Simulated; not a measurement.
Subject: the formation energy of BeSe (zinc blende, F-43m) from the elements. Reaction: Se (P3₁21) + Be (hcp) → BeSe (zinc blende). A negative value means that the right-hand side lies lower. The value is per atom of the solid.

BeSe (zinc blende, F-43m), 2 atoms in the cell, k-point mesh 12×12×12 on the run's own vectors.
```
BeSe
1.0
    0.00000     2.55415     2.55415
    2.55415     0.00000     2.55415
    2.55415     2.55415     0.00000
Be Se
1 1
Direct
  0.00000   0.00000   0.00000
  0.25000   0.25000   0.25000
```

Se (P3₁21), 3 atoms in the cell, k-point mesh 12×12×8 on the run's own vectors. Conventional cell: a = 4.066 Å, b = 4.066 Å, c = 5.131 Å, α = 90.00°, β = 90.00°, γ = 120.00°.

Be (hcp, P6₃/mmc), 2 atoms in the cell, k-point mesh 30×30×16 on the run's own vectors. Conventional cell: a = 2.2158 Å, b = 2.2158 Å, c = 3.4965 Å, α = 90.00°, β = 90.00°, γ = 120.00°.

All numbers come from an electronic-structure code, plane waves with PAW, the program's default PAW set, cutoff 420 eV. The structures are at rest with PBE+D3(BJ); other levels are single points on them. HSE06 runs on coarser k-point meshes, mended by the PBE difference between the two meshes. Some cells are metallic or hold partly filled levels, where a hybrid on a coarse mesh is less sure. Neutral cells; Fermi-Dirac smearing of at most 0.10 eV in the solids, energies taken to zero width. The lattices are those relaxed with PBE+D3(BJ), so at other levels the solids can be strained, which adds to the spread. A dispersion term (D3(BJ), or D4 for r2SCAN) was computed beside these levels and is taken off wherever the name lacks it. Nuclei at rest; no vibrational terms.

Give the value at the level PBE+D3(BJ).

-0.77 eV/atom, for Se (P3₁21) + Be (hcp) → BeSe (zinc blende).

List the value at the remaining levels and say how far they part.


```tsv
Level	value (eV/atom)	less PBE+D3(BJ)
HSE06	-0.98	-0.21
```

The levels span 0.21 eV/atom, from HSE06 (-0.98) to PBE+D3(BJ) (-0.77).
